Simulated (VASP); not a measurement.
# ZrS2: stress against strain

ZrS2 (1T layered, P-3m1, 22.156 Å³/atom and stress up to 0.15 GPa in the relaxed cell, c along z) under a strain ε along c (axis z), the other axes held. PBEsol in VASP (plane waves, PAW), 480 eV, 10×10×6 Γ-centred mesh, Gaussian smearing 0.05 eV; ions are relaxed, or left where forces stay under 0.02 eV/Å, within the symmetry of each cell. Stress is positive for a compressed cell.

Here s stands for strain and y for stress zz.

| strain (%) | stress zz (GPa) |
|---|---|
| -3.00 | ? |
| -1.50 | 0.69 |
| -1.00 | 0.51 |
| -0.50 | 0.35 |
| 0.00 | 0.15 |
| 0.50 | 0.07 |
| 1.00 | -0.04 |
| 1.50 | -0.12 |

Problem. Fit y against s with a straight line, and predict the withheld value at s = -3.00.

Solution. Means: s 0, y 0.230. About the means, the sum of products is -1.9050 and the sum of squares of s is 7.0000; the slope is their ratio. Least squares gives y = 0.230 - 0.2721·s. Residuals (row less fit): 0.052, 0.008, -0.016, -0.080, -0.024, 0.002, 0.058; standard error 0.052 (degrees of freedom: 5). The slope gives the elastic constant C33 = 27 ± 2 GPa (± standard error of the fit, which holds the terms cut off). At the withheld row, y = 0.230 - 0.2721 × (-3.0) = 1.046 GPa. The calculation gives 1.35 GPa, 0.304 GPa above the prediction (20.7 % of the range of y in the table). The row lies outside the fitted rows, so this is an extrapolation. From the scatter of the fitted rows alone, a prediction at this place has a standard error of 0.081 GPa, so the miss is 3.8 times that.

A polynomial of degree 2 through the 12 other runs of the series gives 1.34 there, so most of the miss is curvature that the fit leaves out. For ZrS2: without a dispersion term in the relaxation, distances and binding between the weakly bound layers, chains or molecules are unreliable, and so is what depends on them. Rows are the converged runs of the series near zero and its far end, less any whose ions stayed unrelaxed beside relaxed ones; series whose fitted rows scatter by over a few per cent of the range, as at a crossing or softening among them, aren't shown in this form. Most that stay on the fit to the last digits aren't either.
